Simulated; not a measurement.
Unnamed-code run on KRb₂BiF₆ (P1, 10 atoms in the cell): self-consistent single point.

Method: HSE06, default PAW files made with PBE (plane waves; the unnamed code).

```
KRb2BiF6
1.0
    0.00000     4.81468     4.81468
    4.81468     0.00000     4.81468
    4.81468     4.81468     0.00000
K Rb Bi F
1 2 1 6
Direct
  0.49484   0.50067   0.49456
  0.75397   0.74654   0.75387
  0.24772   0.25770   0.24594
  0.00955   0.00620   0.99185
  0.23681   0.76001   0.76617
  0.76268   0.22831   0.23791
  0.76642   0.23427   0.77138
  0.23301   0.76576   0.23751
  0.76387   0.75830   0.23741
  0.23113   0.24224   0.76341
```

Reference input (self-consistent single point, DFT, HSE06, plane waves, default PAW files made with PBE): basis.ecutwfc = 420 eV; kpoints.mp_grid.grid = 2 2 2; hamiltonian.xc = hse06; hamiltonian.pseudopotentials = {kind: paw} (the program's default PAW files); scf.occupations.method = gaussian; scf.occupations.width = 0.01 eV. This run's input differs from it in these lines:

Unnamed-code input:
```diff
@@ -20,3 +20,3 @@
 kpoints:
-  mp_grid: { grid: [2, 2, 2] }
+  mp_grid: { grid: [3, 3, 3], shift: [0.5, 0.5, 0.5] }
 hamiltonian:
```

Log, with long lists cut:

```
   [... inner SCF lines left out ...]
SCF 1 stopped early in 2 iterations: F = -25328.765712 eV  dr2 = 1.45e-4
Functional: x = pbe(κ = 0.804, μ = 0.2195149727645171) + 0.25 (exact − pbe) at short range (hse, ω = 0.20786987370883472 Å⁻¹), c = pbe(β = 0.06672455060314922); HSE06 as pw.x's `hse` composes it (authors' and Libxc's form: `xc: wpbeh`)
Exchange kernel: α = 0.2500, screened, ω = 0.2079 Å⁻¹, Wigner–Seitz truncation, v(0) = 1044.6259 eV·Å³, q-mesh 3×3×3, nearest image of the exchange supercell L = 20.43 Å, pair-density grid 27×27×27, without the augmentation charges, whose exchange [...]
   [... lines left out ...]
hybrid outer 2: dexx = +7.589e-7 eV, tail = 2.16e-8 eV, Δε = 5.04e-3 eV (about 1.19e-4 eV left of the loop's levels), ΔF = 1.62e-2 eV/Å (tail 1.73e-3)
Exchange kernel: α = 0.2500, screened, ω = 0.2079 Å⁻¹, Wigner–Seitz truncation, v(0) = 1044.6259 eV·Å³, q-mesh 3×3×3, nearest image of the exchange supercell L = 20.43 Å, pair-density grid 27×27×27, without the augmentation charges, whose exchange [...]
SCF 4 converged in 2 iterations: F = -25336.709385 eV  dr2 = 1.25e-10
hybrid outer 3: dexx = +5.880e-10 eV, tail = 3.14e-10 eV, Δε = 5.21e-5 eV (about 7.27e-6 eV left of the loop's levels), ΔF = 1.86e-4 eV/Å (tail 2.01e-4)
solve of the band table under the exchange operator …
hybrid SCF converged: 3 outer / 15 inner (+2 warm-up), last move |dexx| = 5.88e-10 eV, tail = 3.14e-10 eV
Stability not checked (fock_operator)
Free energy (F): -25336.709385 eV
Frozen-core exchange: fock
Internal energy: -25336.709385 eV  (E = F + TS)
E sigma→0 (E₀):  -25336.709385 eV
Fermi energy:    4.635051 eV
--- Forces (eV/Å), atoms counted from 1 ---
   [... lines left out ...]
  atom  10  F      0.02462941     0.00179255     0.00593084
--- Stress (GPa, compression-positive) ---
       -0.915871       0.008400       0.011656
        0.008400      -0.522820       0.011730
        0.011656       0.011730      -0.959302
  P = ⅓ Tr σ = -0.7993 GPa (-7.993 kbar)
  The stress holds the Pulay correction. Without it, at fixed plane waves, as pw.x and ABINIT print it: P = -0.9644 GPa
```

The run converged, with 17 iterations in all over 4 SCF loops. Against the reference run the free energy is nearly the same (within 1 meV/atom), the pressure moves little (-0.79 to -0.80 GPa), the largest force stays at 1.104 eV/Å and the gap on the mesh goes from 6.162 to 6.127 eV.

The starting cell comes from a database of computed structures (which also holds hypothetical and non-ambient phases and stackings), without a prior relaxation at this level. Its atoms were displaced at random from the sites of space group no. 225. Spin-orbit coupling is off. Forces in this geometry exceed 1 eV/Å. The unnamed code's pressure includes its estimate of the finite-basis (Pulay) stress. The shifted mesh does not hold Γ, so a gap read on it misses any band edge there.

Cost on one core of a shared machine: roughly 7 min.
